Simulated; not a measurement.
**TiB2: response to strain**

Start from TiB2 (space group P6/mmm, No. 191; a = 3.032 Å, c = 3.224 Å; relaxed with 0.1 eV smearing). Axes: x lies along a and z along c of the hexagonal cell.

Strains are applied to the cell and any free atomic positions relax; under biaxial strain the out-of-plane vector relaxes too.

The values are results of DFT with PBE, PAW potentials and a 420 eV plane-wave cutoff, no SOC, earlier PAW set, not measurements.

Notes on the quantities. pressure: mean of the normal stresses, compression positive.

| case | pressure | space group | shortest interatomic distance |
|---|---|---|---|
| base | 0.0 GPa | P6/mmm (No. 191) | 1.751 Å |
| biaxial strain −4.64 %, plane normal [001], relaxed out of plane | ___ | P6/mmm (No. 191) | ___ |
| biaxial strain −2.21 %, plane normal [001], relaxed out of plane | 10.8 GPa | P6/mmm (No. 191) | 1.712 Å |
| biaxial strain −0.84 %, plane normal [001], relaxed out of plane | 3.9 GPa | P6/mmm (No. 191) | 1.736 Å |
| biaxial strain +2.07 %, plane normal [001], relaxed out of plane | -8.6 GPa | P6/mmm (No. 191) | 1.787 Å |
| biaxial strain +3.86 %, plane normal [001], relaxed out of plane | -14.9 GPa | P6/mmm (No. 191) | 1.818 Å |
| isotropic strain +3.48 % | -21.5 GPa | P6/mmm (No. 191) | 1.812 Å |
| uniaxial strain ε_yy = +2.41 % | -6.1 GPa | Cmmm (No. 65) | 1.763 Å |
| tensor shear ε_yz = −0.99 % | 0.1 GPa | C2/m (No. 12) | 1.751 Å |
| tensor shear ε_yz = +0.79 % | 0.1 GPa | C2/m (No. 12) | 1.751 Å |

What belongs in the blanks?


- biaxial strain −4.64 %, plane normal [001], relaxed out of plane, pressure: 24.9 GPa
- biaxial strain −4.64 %, plane normal [001], relaxed out of plane, shortest interatomic distance: 1.669 Å

Whether these cells are dynamically stable was not tested. All final runs are without spin polarisation.
